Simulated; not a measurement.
Take Mg$_{2}$Ge in the anti-fluorite structure (space group Fm-3m, No. 225; a = 6.421 Å) as the base. Axes: x, y, z lie along the cube axes.

Method: PBE, PAW, cutoff 420 eV, no SOC.

Strains are applied to the cell and any free atomic positions relax.

One change was made to it. Results:

```tsv
quantity	base	after
band gap	0.17 eV	zero
energy relative to the base (free energy F)	0 meV/atom	+4.4 meV/atom
pressure (mean of the normal stresses, compression positive)	0.0 GPa	0.2 GPa
```

Task: Name the change that was made.
A) strain tensor (xx, yy, zz, yz, xz, xy) = (+0.86, −1.56, +0.35, +0.71, −0.09, −1.27) %
B) isotropic strain −2.96 %
C) uniaxial strain ε_yy = +0.30 %
D) uniaxial strain ε_zz = −3.70 %

Result: A, strain tensor (xx, yy, zz, yz, xz, xy) = (+0.86, −1.56, +0.35, +0.71, −0.09, −1.27) %. For comparison, the energy relative to the base in the other runs: isotropic strain −2.96 % gives +30 meV/atom; uniaxial strain ε_zz = −3.70 % gives +11 meV/atom; uniaxial strain ε_yy = +0.30 % gives +0.1 meV/atom.

The mesh was chosen for an insulator and is coarse for the gapless case. Whether these cells are dynamically stable was not tested. The final runs are not spin-polarised. A zero or small gap of Mg2Ge can be the functional's error rather than a property of the material.
